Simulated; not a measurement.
## LaAlO3, point defects

Take a 15-atom supercell of LaAlO₃ in the cubic perovskite structure (space group Pm-3m, No. 221) at its relaxed geometry as the base.

```
CELL_PARAMETERS angstrom
      3.78694    -3.78694    -3.78694
      0.00000     3.78694    -3.78694
      3.78694     0.00000     3.78694
ATOMIC_POSITIONS crystal
  La 0.00000 0.00000 0.00000
  La 0.66667 0.66667 0.33333
  La 0.33333 0.33333 0.66667
  Al 0.83333 0.33333 0.66667
  Al 0.50000 0.00000 0.00000
  Al 0.16667 0.66667 0.33333
  O  0.66667 0.16667 0.33333
  O  0.33333 0.83333 0.66667
  O  0.00000 0.50000 0.00000
  O  0.00000 0.50000 0.50000
  O  0.66667 0.16667 0.83333
  O  0.33333 0.83333 0.16667
  O  0.00000 0.00000 0.50000
  O  0.66667 0.66667 0.83333
  O  0.33333 0.33333 0.16667
```

One neutral defect a cell, atoms relaxed at fixed cell.

Calculations: r2SCAN, no spin-orbit coupling.

| variant | largest displacement of a host atom from its site in the perfect cell | pressure |
|---|---|---|
| perfect supercell | – | 0.0 GPa |
| Li interstitial (started 1.64 Å from the nearest host atom) | ___ | 11.7 GPa |
| Al vacancy, symmetric start | 0.13 Å | 2.2 GPa |
| O on a La site (antisite) | 0.20 Å | -2.0 GPa |
| H interstitial (started 1.64 Å from the nearest host atom) | ___ | 5.9 GPa |

Task: Complete the table.

Result: 
- Li interstitial (started 1.64 Å from the nearest host atom), largest displacement of a host atom from its site in the perfect cell: 0.39 Å
- H interstitial (started 1.64 Å from the nearest host atom), largest displacement of a host atom from its site in the perfect cell: 0.15 Å

Perfect LaAlO₃ is non-magnetic; other spin states of the defects were not ruled out. In so small a cell the defect repeats every few ångströms: this is an ordered compound, not a dilute defect. The mesh was chosen for an insulator and is coarse for the gapless case. Defects with a symmetric start kept the site's symmetry and may sit on a saddle; the others started slightly shaken. Starting moments died away, wholly or in part, for Li interstitial (started 1.64 Å from the nearest host atom); another magnetic solution may exist. Many cubic perovskites are stable only at high temperature; tilts and polar distortions were not tested.
